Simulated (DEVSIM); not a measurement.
Device: TiN/SiON/n-Si capacitor, at 300 K.

```csv
layer (left to right),material,thickness (nm),Nd (cm⁻³)
1,SiON,28.0,-
2,Si,1300,2.1e17
```

Metal gate on the left, work function 4.7 eV. Fixed charge at the semiconductor interface -2.7e11 cm⁻² (in units of +e); no interface traps.

This is a model device: material constants are rounded textbook-type values typed into the input, and sizes, dopings and lifetimes were drawn at random. Values at 300 K.

| parameter | SiON | Si |
|---|---|---|
| gap (eV) | 7 | 1.124 |
| affinity (eV) | 1.4 | 4.05 |
| permittivity | 5.5 | 11.7 |
| Nc (cm⁻³) | - | 2.86e19 |
| Nv (cm⁻³) | - | 3.1e19 |

Model (solved in DEVSIM): 1D Poisson equation in equilibrium, Boltzmann statistics, complete ionisation; no quantum confinement or tunnelling. Metal contacts follow the ideal Schottky-Mott rule: no Fermi-level pinning, no interface dipoles.

The SiON thickness was swept, all else fixed.

| SiON thickness (μm) | capacitance of the dielectric stack (μF/cm²) | minimum of the low-frequency capacitance (μF/cm²) | flat-band voltage (V) |
|---|---|---|---|
| 0.011 | 0.443 | 0.117 | 0.62 |
| 0.015 | 0.325 | (withheld) | 0.66 |
| 0.02 | 0.243 | 0.0953 | 0.70 |
| 0.024 | 0.203 | 0.0892 | 0.74 |
| 0.028 | 0.174 | 0.0833 | 0.77 |
| 0.034 | 0.143 | 0.0757 | 0.82 |

What belongs in the gaps?


- 0.015, minimum of the low-frequency capacitance (μF/cm²): 0.106
